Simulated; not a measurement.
Response to strain in InP

Base system: InP in the zinc blende structure (space group F-43m, No. 216).

```
InP
1.0
    0.00000     2.97976     2.97976
    2.97976     0.00000     2.97976
    2.97976     2.97976     0.00000
In P
1 1
Direct
  0.00000   0.00000   0.00000
  0.25000   0.25000   0.25000
```

Cartesian axes are those of the cell as printed.

Strains are applied to the cell and any free atomic positions relax.

The values are results of Kohn–Sham DFT with the PBE functional, run with PAW and 420 eV plane waves, no spin-orbit coupling, not measurements.

Candidates:
(a) uniaxial strain ε_zz = +2.00 %
(b) uniaxial strain ε_zz = −2.50 %
(c) uniaxial strain ε_zz = −1.50 %

Notes on the quantities. energy relative to the base: free energy F.

Order them by energy relative to the base, lowest first.

(c) uniaxial strain ε_zz = −1.50 % (+1.6 meV/atom), (a) uniaxial strain ε_zz = +2.00 % (+2.8 meV/atom), (b) uniaxial strain ε_zz = −2.50 % (+4.6 meV/atom)

Stability against distortions was not tested.
